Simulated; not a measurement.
Consider AlP in the zinc blende structure (space group F-43m, No. 216; a = 5.5073 Å). Axes: x, y, z lie along the cube axes.

All numbers come from PBE, PAW, 420 eV (no spin-orbit coupling), earlier PAW set.

For the base:

| Item | Value |
|---|---|
| Electron mass | 0.81 mₑ along k, 0.25 mₑ across (at X) |
| Valley order | X along ⟨100⟩ 1.63 eV; L along ⟨111⟩ 2.72 eV; Γ 3.09 eV |

Modification: uniaxial stress, 8 GPa tension along x; all other stress components relax to zero.

Task: Estimate the effect on the electron mass, valley order, strain response and energy relative to the base.

Result: The electron mass becomes 0.29 mₑ along x, 0.26 mₑ along y, 0.90 mₑ along z (at X) (base: 0.81 mₑ along k, 0.25 mₑ across (at X)); the valley order (the lowest conduction-band minima on the path, energy above the VBM, named in the base's zone) becomes X along [001] 1.34 eV; X along [100] 1.87 eV; L along [1-11] 2.14 eV; Γ 2.53 eV (base: X along ⟨100⟩ 1.63 eV; L along ⟨111⟩ 2.72 eV; Γ 3.09 eV); the strain response (xx, yy, zz) is (+8.10, −2.33, −2.33) %; the energy rises by 39 meV/atom.

The levels and masses belong to the bands next to the band gap. Effective masses come from finite differences of ±0.01 Å⁻¹. Along k means along the line from Γ to the band edge. Beyond what the load breaks, stability against distortions was not tested.
